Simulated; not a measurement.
A periodic model of amorphous C₇₂: The frame is taken from the quench, at a set temperature of 300 K (mean kinetic temperature of the stretch 524 K), run with the CHGNet potential and a short-range wall. The volume is set by the preparation, not predicted. It is a model cell: composition and starting density were chosen by hand, and all elements were melted together. Levels lie close to the Fermi energy in this frame, and no moments were tried. The stretch lasted under a few ps.

```
CELL_PARAMETERS angstrom
      8.58066     0.00000     0.00000
      0.00000     8.58066     0.00000
      0.00000     0.00000     8.58066
ATOMIC_POSITIONS crystal
  C  0.38434 0.62222 0.54758
  C  0.30235 0.13315 0.53012
  C  0.41087 0.22793 0.06834
  C  0.13107 0.52172 0.01689
  C  0.02853 0.09053 0.44637
  C  0.86738 0.79719 0.99492
  C  0.79278 0.95647 0.77631
  C  0.83082 0.02751 0.63403
  C  0.79306 0.38294 0.79426
  C  0.72883 0.10260 0.53629
  C  0.98506 0.03244 0.59310
  C  0.14958 0.12806 0.02803
  C  0.71391 0.72505 0.00248
  C  0.46891 0.22691 0.33015
  C  0.92712 0.10824 0.31246
  C  0.90361 0.82769 0.15274
  C  0.53009 0.90910 0.93326
  C  0.09634 0.60302 0.45898
  C  0.63470 0.42420 0.85151
  C  0.45565 0.78684 0.33952
  C  0.09068 0.45160 0.72317
  C  0.52988 0.32760 0.09043
  C  0.10912 0.62427 0.13464
  C  0.72145 0.29199 0.30548
  C  0.96819 0.95679 0.20865
  C  0.12682 0.00018 0.15068
  C  0.54386 0.07480 0.73977
  C  0.23053 0.09034 0.26018
  C  0.96427 0.64733 0.36789
  C  0.96816 0.40202 0.83083
  C  0.91365 0.89335 0.86844
  C  0.19067 0.10455 0.41417
  C  0.63924 0.98683 0.84154
  C  0.26462 0.06462 0.67607
  C  0.31102 0.14046 0.94650
  C  0.57886 0.47136 0.00626
  C  0.19681 0.84992 0.08320
  C  0.77765 0.41162 0.63239
  C  0.51372 0.68212 0.46510
  C  0.24438 0.72097 0.18226
  C  0.50529 0.76577 0.18465
  C  0.41855 0.55275 0.00826
  C  0.29277 0.75757 0.33835
  C  0.02639 0.38998 0.97350
  C  0.05379 0.25008 0.06400
  C  0.36407 0.96049 0.90102
  C  0.24341 0.66963 0.46104
  C  0.84150 0.36077 0.21051
  C  0.57591 0.31946 0.25458
  C  0.54073 0.46776 0.71637
  C  0.95665 0.24536 0.20073
  C  0.37929 0.52658 0.67486
  C  0.27971 0.50947 0.92558
  C  0.39356 0.65331 0.12424
  C  0.84661 0.51260 0.13940
  C  0.35610 0.17591 0.21836
  C  0.58888 0.82144 0.04963
  C  0.71216 0.56741 0.05692
  C  0.21593 0.85089 0.92201
  C  0.62958 0.47641 0.58797
  C  0.78147 0.16923 0.39477
  C  0.95265 0.64668 0.20567
  C  0.08630 0.89728 0.82510
  C  0.24942 0.47912 0.77021
  C  0.45552 0.17374 0.48177
  C  0.57502 0.13220 0.58917
  C  0.04277 0.49463 0.57387
  C  0.65882 0.59838 0.48193
  C  0.37846 0.08047 0.79034
  C  0.88507 0.47777 0.54166
  C  0.82261 0.60322 0.44436
  C  0.10777 0.99598 0.69168
```

Calculation: PBE-D3(BJ), scalar-relativistic without spin-orbit coupling (plane waves to 420 eV, PAW). Sampling: one k-point at (1/4, 1/4, 1/4); Fermi-Dirac width 0.05 eV; no spin polarisation. One k-point is coarse where levels lie close to the Fermi energy, as here: forces can move by some tenths of an eV/Å on a denser mesh.

**Question.** What static pressure (without the ions' kinetic part) does the frame have on this sampling and cutoff?

**Answer.** 12.20 GPa

**Question.** Give the DFT forces beside those of the CHGNet potential, and the mean absolute difference of the components.

**Answer.** 
```tsv
atom	Fx	Fy	Fz	Fx CHGNet	Fy CHGNet	Fz CHGNet
C1	-2.66	0.46	-0.34	-1.61	0.07	-0.41
C2	-0.72	-1.36	0.35	-0.59	-0.82	0.56
C3	-2.81	-2.80	-1.33	-1.83	-1.49	-1.26
C4	1.90	-1.03	-0.35	1.21	-0.38	-0.03
C5	3.17	-0.78	0.51	1.64	-0.28	0.67
C6	-1.03	2.47	-1.18	-1.63	0.79	-0.65
C7	-0.05	0.54	1.30	0.10	-0.35	1.85
C8	-0.17	-1.34	1.09	-0.38	-0.68	1.19
C9	1.80	0.49	-1.11	1.77	1.05	-1.56
C10	-1.33	1.67	-1.80	-0.87	1.27	-1.89
C11	1.80	0.78	-1.74	1.55	0.68	-1.90
C12	-0.36	0.99	-2.17	-0.14	-0.93	-0.87
C13	2.29	-1.57	1.54	1.28	-0.42	0.52
C14	-2.77	-0.79	0.13	-2.26	-0.73	0.11
C15	-1.39	1.15	-0.19	-0.05	0.13	-0.82
C16	-0.12	-4.94	-0.64	-0.15	-2.41	0.28
C17	-1.46	0.99	1.84	-0.10	0.13	0.74
C18	0.96	-0.34	1.63	0.59	-0.12	0.81
C19	-0.06	-0.15	-2.44	0.22	0.16	-1.48
C20	0.41	-1.06	2.11	0.51	-1.09	0.11
C21	-0.63	0.55	-1.08	-1.03	0.36	-1.00
C22	2.07	1.90	1.66	0.84	0.98	0.66
C23	-0.29	-0.86	0.11	0.53	-0.80	-0.20
C24	2.57	1.78	-0.80	1.04	1.01	0.03
C25	1.91	4.34	0.90	0.10	1.71	0.87
C26	1.13	-0.45	-0.89	1.84	0.17	-1.72
C27	-0.87	2.35	-0.86	-0.90	1.71	-1.13
C28	0.15	-1.26	-0.05	-0.24	-0.61	0.23
C29	-2.18	-0.57	1.40	-1.23	0.32	1.43
C30	-2.69	-0.45	-3.21	-1.90	-0.40	-1.25
C31	1.83	-1.87	0.00	1.92	-1.25	0.22
C32	-2.25	0.14	0.88	-1.85	-0.24	0.32
C33	-0.54	0.34	-4.55	-0.66	0.62	-2.74
C34	-3.26	1.09	-4.45	-1.81	0.66	-3.22
C35	0.77	0.59	2.42	0.44	0.30	2.13
C36	-0.98	-1.36	-0.95	-0.58	-0.73	-0.72
C37	-0.41	0.70	1.00	-0.19	0.07	-1.25
C38	-1.35	-0.50	0.86	-0.83	-0.68	1.78
C39	1.81	1.16	-1.13	1.41	0.35	-0.53
C40	-0.75	-0.09	-1.49	-0.74	-0.89	-1.16
C41	0.19	-1.61	-1.84	-0.04	-0.65	-0.48
C42	-0.13	-0.54	-1.30	0.38	-0.22	-0.72
C43	0.23	1.55	0.77	-0.19	1.08	0.62
C44	1.67	1.86	4.44	1.06	1.17	2.00
C45	-1.50	-0.06	0.75	-1.02	-0.18	1.30
C46	-0.04	-3.41	4.08	-0.35	-2.23	2.82
C47	-0.03	-0.74	0.48	0.04	-0.28	0.39
C48	1.63	-1.97	1.32	1.71	-0.75	0.13
C49	-1.89	-0.79	0.11	-0.40	-0.75	0.21
C50	-2.99	0.67	1.52	-2.75	1.06	0.49
C51	0.02	0.29	-0.76	0.23	0.56	-1.04
C52	2.02	-1.52	1.50	1.77	-1.34	1.16
C53	-1.38	-0.18	1.62	-1.73	-0.33	1.33
C54	0.87	2.30	0.36	1.45	1.52	0.50
C55	-1.33	1.04	-1.27	-1.92	0.47	-0.51
C56	2.48	0.55	0.13	1.90	0.77	0.11
C57	-0.75	-1.07	0.74	-0.67	-1.08	1.27
C58	1.18	0.67	1.09	1.34	0.83	1.07
C59	0.55	2.38	-3.20	0.37	2.49	0.20
C60	4.28	-1.00	-0.10	3.07	-0.85	-0.28
C61	-0.38	-2.12	-0.59	-0.39	-1.32	-0.41
C62	0.63	0.78	-1.72	0.03	1.14	-1.80
C63	-1.62	1.37	1.44	-2.15	1.21	-0.38
C64	0.22	0.40	-0.02	0.41	0.46	-0.27
C65	-0.14	-0.06	1.88	0.21	-0.09	1.20
C66	0.67	-0.50	0.52	0.65	-0.80	1.06
C67	-0.25	-0.03	-0.18	0.13	-0.10	0.33
C68	-2.06	1.41	-1.25	-1.73	1.27	-0.61
C69	-0.76	0.17	-0.35	-0.23	0.36	-1.05
C70	0.90	1.25	0.24	0.61	1.35	-1.12
C71	0.77	-1.93	0.81	0.02	-1.51	1.47
C72	3.52	-0.10	1.83	2.80	-0.50	2.31
```
(forces in eV/Å)
Mean absolute difference 0.579 eV/Å against an r.m.s. DFT component of 1.58 eV/Å.
